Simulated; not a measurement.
ZrSe2: response to strain

The reference is ZrSe₂ in the CdI2 type structure (space group P-3m1, No. 164; a = 3.660 Å, c = 5.841 Å; layered, stacked along the Cartesian z axis; relaxed with 0.1 eV smearing). Axes: x lies along a and z along c of the hexagonal cell.

Strains are applied to the cell and any free atomic positions relax.

Calculations: unnamed code, PBEsol-D3(BJ), PAW, cutoff 420 eV, scalar-relativistic without spin-orbit coupling.

Notes on the quantities. energy relative to the base: free energy F; pressure: mean of the normal stresses, compression positive.

| case | volume per atom | energy relative to the base | largest internal atomic displacement | pressure |
|---|---|---|---|---|
| base | 22.59 Å³ | 0 meV/atom | – | 0.0 GPa |
| tensor shear ε_xz = +0.57 % | 22.58 Å³ | +0.2 meV/atom | 0.017 Å | 0.0 GPa |
| tensor shear ε_xz = +0.29 % | 22.59 Å³ | +0.1 meV/atom | – | 0.0 GPa |
| tensor shear ε_xz = +0.86 % | 22.58 Å³ | +0.5 meV/atom | 0.025 Å | 0.0 GPa |
| tensor shear ε_xz = +1.43 % | 22.58 Å³ | +1.3 meV/atom | 0.041 Å | 0.1 GPa |
| tensor shear ε_xz = +1.71 % | 22.58 Å³ | +1.9 meV/atom | 0.050 Å | 0.1 GPa |
| tensor shear ε_xz = +1.14 % | 22.58 Å³ | +0.9 meV/atom | 0.033 Å | 0.0 GPa |

Stability against distortions was not tested. All final runs are without spin polarisation.
